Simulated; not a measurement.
An H-capped wurtzite SiC nanowire along [0001], 12 atoms a period besides the caps, relaxed period 5.202 Å, atoms relaxed at each strain.

```json
[
 {"strain": "-0.015", "energy (meV a period)": "+34.8", "axial force (nN)": "-1.43"},
 {"strain": "+0.015", "energy (meV a period)": "+32.5", "axial force (nN)": "+1.33"}
]
```

All values below come from PBE (plane waves to 420 eV, PAW). Mesh 1×1×6. No spin polarisation. Periodic along z alone, with about 11 Å of vacuum beside it. An idealised model, cut from the bulk lattice. Symmetry and one short period hold its shape; lower forms weren't sought. Buckling under compression is shut out by symmetry and the short period. Energies are free energies at a Fermi–Dirac width of 0.02 eV, from the unstrained cell.

Largest distance between nuclei across the axis 6.4 Å.

Question: Work out the axial stiffness dF/dε in two ways, and what it means for a modulus.

Answer: From the forces: (+1.33 − (-1.43))/0.030 = 92.0 nN. From the energies: (E₊ + E₋)/(ε² c) = 0.0673 eV/(0.015² × 5.202 Å) = 57.50 eV/Å = 92.1 nN. The two agree to within 1 %. A modulus needs an area, which is a convention at this size: a disc as wide as the nuclei (6.4 Å) gives 286 GPa, one 2.5 Å wider 148 GPa.
